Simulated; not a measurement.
silicon: the defect H interstitial

Level of theory: PBE, PAW (plane waves to 420 eV). A 2×2×2 supercell of 64 sites was used; the energies come from a 2×2×2 shifted sampling of its zone. Site at the start: void with 4Si nearest. Finite-size correction: monopole term and site-potential alignment. Dielectric constants: PBE linear response of the host. Host gap at this level: 0.61 eV. These values are not converged in cell size to better than tenths of an eV. The semilocal functional narrows the gap, so deep levels can fall outside it. Spin–orbit coupling is left out. Each state is the lowest found from its start.

Formation energies E_f are given with the Fermi level at the valence-band maximum. Chemical conditions: host crystal and elements as references (Δμ(H) = 0.00 eV; H taken from its element, since no compound that bounds it was computed at this level; only phases computed here count, gases as isolated molecules at 0 K). Reference phases: H: H2 molecule in a box.

The name describes the start; the neighbours show where the added atom ended.

```json
[
 {"charge": "+1", "moment (μB)": "not spin-polarised", "point group": "D3d", "largest move off a lattice site (Å)": "0.41", "neighbours of the added atom at the end (Å)": "Si 1.60, Si 1.60", "image correction with alignment (eV)": "0.15", "E_f, host crystal and elements as references (eV)": "1.06"},
 {"charge": "0†", "moment (μB)": "fractional", "point group": "–", "largest move off a lattice site (Å)": "0.44", "neighbours of the added atom at the end (Å)": "Si 1.62, Si 1.62", "image correction with alignment (eV)": "0.00", "E_f, host crystal and elements as references (eV)": "1.57"},
 {"charge": "−1†", "moment (μB)": "not spin-polarised", "point group": "–", "largest move off a lattice site (Å)": "0.46", "neighbours of the added atom at the end (Å)": "Si 1.64, Si 1.64", "image correction with alignment (eV)": "0.08", "E_f, host crystal and elements as references (eV)": "–"}
]
```

† Not settled in this cell, so no level is given: charge 0: fractional moment; charge −1: carriers not clearly localised, level within 0.1 eV of a band edge or past it.

Point groups are those of the whole cell at tolerances of 0.03 and 0.1 Å ("near" where only the looser one holds); none is given for unsettled states.

All three charges ended at the bond centre. That is the known site of positive and neutral hydrogen in silicon, but negative hydrogen prefers the tetrahedral void, so the −1 row is not its ground state.

Flagged in the runs: a strain field that reaches the edge of the cell.
